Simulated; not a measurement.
Subject: the energy of one form of C over another. The value is E(A) − E(B), in meV per atom.

A: C (P6/m), 24 atoms in the cell; a hexagonal bundle of (6,6) armchair carbon nanotubes, built by hand, with one tube to the cell and its axis along the first vector, k-point mesh 13×4×4 on the run's own vectors.
```
CELL_PARAMETERS angstrom
      0.00000     0.00000     2.46839
     11.32989     0.00000     0.00000
     -5.66495     9.81198     0.00000
ATOMIC_POSITIONS crystal
  C  0.00000 0.35528 0.98720
  C  0.00000 0.40947 0.13067
  C  0.50000 0.41821 0.19799
  C  0.50000 0.39712 0.31160
  C  0.00000 0.36808 0.35528
  C  0.00000 0.27880 0.40947
  C  0.50000 0.22022 0.41821
  C  0.50000 0.08552 0.39712
  C  0.00000 0.01280 0.36808
  C  0.00000 0.86933 0.27880
  C  0.50000 0.80201 0.22022
  C  0.50000 0.68840 0.08552
  C  0.00000 0.64472 0.01280
  C  0.00000 0.59053 0.86933
  C  0.50000 0.58179 0.80201
  C  0.50000 0.60288 0.68840
  C  0.00000 0.63192 0.64472
  C  0.00000 0.72120 0.59053
  C  0.50000 0.77978 0.58179
  C  0.50000 0.91448 0.60288
  C  0.00000 0.98720 0.63192
  C  0.00000 0.13067 0.72120
  C  0.50000 0.19799 0.77978
  C  0.50000 0.31160 0.91448
```

B: C (graphite, P6₃/mmc), 4 atoms in the cell, k-point mesh 18×18×6 on the run's own vectors.
```xyz
4
Lattice="2.4650 0.0000 0.0000 -1.2325 2.1347 0.0000 0.0000 0.0000 6.7419" Properties=species:S:1:pos:R:3 pbc="T T T"
C      0.0000     0.0000     1.6855
C      0.0000     0.0000     5.0564
C      0.0000     1.4232     1.6855
C      1.2325     0.7116     5.0564
```

Plane-wave PAW calculations with the program, its default PAW set, cutoff 420 eV, 500 eV for r2SCAN. The structures are at rest with PBE+D3(BJ); other levels are single points on them. Neutral cells; Fermi-Dirac smearing of at most 0.05 eV in the solids, energies taken to zero width. The lattices are those relaxed with PBE+D3(BJ), so at other levels the solids can be strained, which adds to the spread. Larger cells are relaxed from a start prepared with the learned potential CHGNet, on a coarser mesh till forces fall under 0.03 eV/Å, which some starts already meet. A dispersion term (D3(BJ), or D4 for r2SCAN) was computed beside these levels and is taken off wherever the name lacks it. No zero-point or thermal terms. Cells are local rest points, mostly with their start's symmetry. No phonons were computed, so the higher form may be unstable once its symmetry is let go.

### Question
Give the value at the level PBE.

### Answer
112 meV/atom for A less B, so C (graphite, P6₃/mmc) (B) lies lower.

### Question
List the value at the remaining levels and say how far they part.

### Answer
```json
[
 {"Level": "PBE+D3(BJ)", "value (meV/atom)": "143", "less PBE": "31"},
 {"Level": "r2SCAN+D4", "value (meV/atom)": "150", "less PBE": "38"}
]
```

The levels shown span 38 meV/atom, from PBE (112) to r2SCAN+D4 (150).
